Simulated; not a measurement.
## Ge wells along [001] in random Si0.3Ge0.7, interfaces graded over 4 layers: gap against width

The numbers are results of PBE, support functions at accuracy medium on the grid of 370 eV (norm-conserving potentials), not measurements.

Cells of 3 × 3 cubic cells in the plane at the barrier's lattice parameter, one arrangement of the alloy a row, relaxed from a classical minimum; gaps at the supercell's zone centre. Model cells, support functions, zone centre alone; no spin polarisation, no spin-orbit coupling. All 6 runs at hand. Second arrangements and cells without a resolved gap are not counted.

```csv
cell,layers L,Kohn-Sham gap (eV),fit,residual
Si124Ge452,8,0.27,0.29,-0.02
Si140Ge508,9,0.25,0.25,0.00
Si159Ge561,13,0.22,0.16,0.06
Si117Ge603,16,0.10,0.12,-0.02
Si130Ge662,20,0.06,0.08,-0.02
```

Least squares on these 5 rows with a + b/L gives a = -0.05174, b = 2.723; the standard error (residuals over rows less coefficients) is 0.041 eV. It is the least of the forms tried; the others: a + b/L^1.5, 0.046 eV; a + b/L^2, 0.050 eV. The chosen form's error is 44 % of the rows' own spread, so it follows them only loosely.

Problem. One run of the series is withheld: Si116Ge532, layers L 12. What does the fit predict for it, and what does the run give?

Solution. The fit gives 0.18 eV; the run gives 0.15 eV. The fit is high by 0.03 eV, within twice its standard error.
